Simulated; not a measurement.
## Converging shifted k-point meshes: BaCdSbF (P4mm, 8 atoms in the cell)

```
BaCdSbF
1.0
    4.60947     0.00000     0.00000
    0.00000     4.60947     0.00000
    0.00000     0.00000     9.75733
Ba Cd Sb F
2 2 2 2
Direct
  0.00000   0.50000   0.64561
  0.50000   0.00000   0.35951
  0.50000   0.50000   0.00000
  0.00000   0.00000   0.00000
  0.00000   0.50000   0.18461
  0.50000   0.00000   0.81539
  0.50000   0.50000   0.50000
  0.00000   0.00000   0.50000
```

Level of theory: LDA (PW92), default PAW files made with PBE (plane waves).

Base settings: basis.ecutwfc = 30.9 Ry; kpoints.mp_grid.grid = 6 6 3; hamiltonian.xc = lda; hamiltonian.pseudopotentials = {kind: paw} (the program's default PAW files); scf.occupations.method = fermi_dirac; scf.occupations.width = 0.0015 Ry.

In this ladder: kpoints.mp_grid.shift = 0.5 0.5 0.5.

Shifted meshes do not hold Γ, so a gap read on them misses any band edge there.

Only quantities that move along the ladder and can be compared are tabulated.

The count of work is k-points × plane waves × bands × iterations; it is no time. Core times come from one kind of shared machine, to one figure; runs under 30 s give none.

The starting cell comes from a database of computed structures (which also holds hypothetical and non-ambient phases and stackings), without a prior relaxation at this level. Its lattice was rescaled by up to half a per cent. One Ba atom was moved a little off its site along c on purpose, which lowers the symmetry from the crystal's own P4/nmm to P4mm. Spin-orbit coupling is off. In the base run, with a pressure of about -4 GPa the cell is away from its equilibrium volume at this level. The program's pressure includes its estimate of the finite-basis (Pulay) stress.

Steps (kpoints.mp_grid.grid): 1 1 1; 2 2 1; 3 3 1; 3 3 2; 4 4 2; 5 5 3; 6 6 3; 7 7 4; 8 8 4; 9 9 4; 9 9 5; 10 10 5; 11 11 6; 13 13 6; 14 14 7; 16 16 8.

**Question.** What is the coarsest kpoints.mp_grid.grid that holds the free energy within 0.5 meV/atom of the last step, with all finer ones?

**Answer.** 8 8 4, at 0.16 of the last step's count of work; the step before is off by 0.80 meV/atom.

**Question.** What is the coarsest kpoints.mp_grid.grid that holds the forces within 0.005 eV/Å of the last step, with all finer ones?

**Answer.** 8 8 4, at 0.16 of the last step's count of work; the step before lies just over the limit (its difference rounds to 0.005 eV/Å).

**Question.** What is the coarsest kpoints.mp_grid.grid that holds the pressure within 0.2 GPa of the last step, with all finer ones?

**Answer.** 3 3 1, at 0.024 of the last step's count of work; the step before is off by 0.36 GPa.

| kpoints.mp_grid.grid | free energy less the last step's (meV/atom) | pressure (GPa) | largest difference of a force vector from the last step's (eV/Å) | gap on the mesh (eV) | count of work / last | core time / last (rough) |
|---|---|---|---|---|---|---|
| 1 1 1 | -776.25 | -9.40 | 2.832 | 4.155 | 0.0089 | – |
| 2 2 1 | -111.47 | -4.07 | 0.316 | 3.108 | 0.0079 | – |
| 3 3 1 | -28.92 | -3.75 | 0.167 | 2.382 | 0.024 | – |
| 3 3 2 | -37.64 | -3.82 | 0.155 | 2.442 | 0.024 | – |
| 4 4 2 | -12.55 | -3.74 | 0.065 | 1.876 | 0.024 | – |
| 5 5 3 | -4.63 | -3.72 | 0.027 | 1.311 | 0.095 | – |
| 6 6 3 | -1.89 | -3.71 | 0.012 | 1.016 | 0.095 | – |
| 7 7 4 | -0.80 | -3.71 | 0.005 | 0.823 | 0.16 | – |
| 8 8 4 | -0.35 | -3.71 | 0.002 | 0.685 | 0.16 | – |
| 9 9 4 | -0.16 | -3.71 | 0.001 | 0.585 | 0.21 | 0.3 |
| 9 9 5 | -0.16 | -3.71 | 0.001 | 0.575 | 0.36 | 0.3 |
| 10 10 5 | -0.08 | -3.71 | 0.000 | 0.502 | 0.36 | 0.6 |
| 11 11 6 | -0.04 | -3.71 | 0.000 | 0.446 | 0.50 | 0.7 |
| 13 13 6 | -0.01 | -3.71 | 0.000 | 0.367 | 0.58 | 0.6 |
| 14 14 7 | 0.00 | -3.71 | 0.000 | 0.337 | 0.78 | 1 |
| 16 16 8 | 0.00 | -3.72 | 0.000 | 0.295 | 1.0 | 1 |

The gap on the mesh falls at every step but one (3 3 1 to 3 3 2) and is still falling at the last, long after the free energy and forces have settled; none of these values is the converged gap.

Keys are those of the program.
